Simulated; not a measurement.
Consider ZrN in the rock salt structure (space group Fm-3m, No. 225; a = 4.596 Å; relaxed with 0.1 eV smearing). Axes: x, y, z lie along the cube axes.

All numbers come from PBE, no SOC, earlier PAW set.

For the base:

The shortest interatomic distance is 2.298 Å and the pressure is 0.0 GPa.

The change: uniaxial strain ε_xx = −5.89 %, all other strain components held at zero, atoms relaxed at fixed cell.

### Question
Estimate the effect on the shortest interatomic distance.

### Answer
The shortest interatomic distance drops by 0.1353 Å to 2.162 Å.

### Question
Predict the new pressure.

### Answer
The pressure (mean of the normal stresses, compression positive) goes from zero to 19.7 GPa.

### Question
Predict the new energy relative to the base.

### Answer
The energy goes up by 88 meV/atom.

Stability against distortions was not tested. All final runs are without spin polarisation. An odd electron count without spin: ZrN.
